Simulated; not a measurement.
**S on the 1x1 (100) surface of rock-salt TiN (cut with top plane N + Ti), one in a 2x1 cell, started at the site 'bridge N-Ti (span 2.1 Å)'**

Host crystal: rock-salt TiN, a metal or without a clear band gap (PBE).

The numbers are results of PBE (plane waves to 420 eV, PAW), not measurements.

Slab: 17 atoms, 6.5 Å thick at the start under the adsorbate (thin: gaps and levels are the slab's own); k 5x10x1, smearing 0.1 eV, dipole-corrected; 8 atoms held, the rest relaxed; no symmetry held; no spin, no spin-orbit, no U, no dispersion correction. At the end it is bonded to Ti. In PBE it is, or lies within 0.03 eV of, the lowest of the starts that converged.

```
Quantity                                                                                                                                          Value
--------------------------------------------------------------------------------------  ---------------------------------------------------------------
adsorption energy against ⅛ S8(g)                                                                                                              -0.36 eV
work function of the top face                                                                                                                   5.99 eV
change of the work function                                                                                                                     3.17 eV
change of the step from the bottom to the top vacuum level, against the clean slab                                                              3.09 eV
energy released by relaxation                                                                                                                   1.33 eV
height of the binding atom over the mean of the host atoms within 0.3 Å of the top one                                                          2.215 Å
nearest host atoms of the binding atom                                                                           Ti at 2.22 Å, N at 3.32 Å, N at 3.32 Å
largest move of a host atom                                                                                                                      0.43 Å
note                                                                                    in the relaxation the adsorbate left its starting site by 1.0 Å
cost                                                                                                             about 13 core-minutes (a rough figure)
```

A negative adsorption energy means that the adsorbate is more stable on the surface than in its reference.
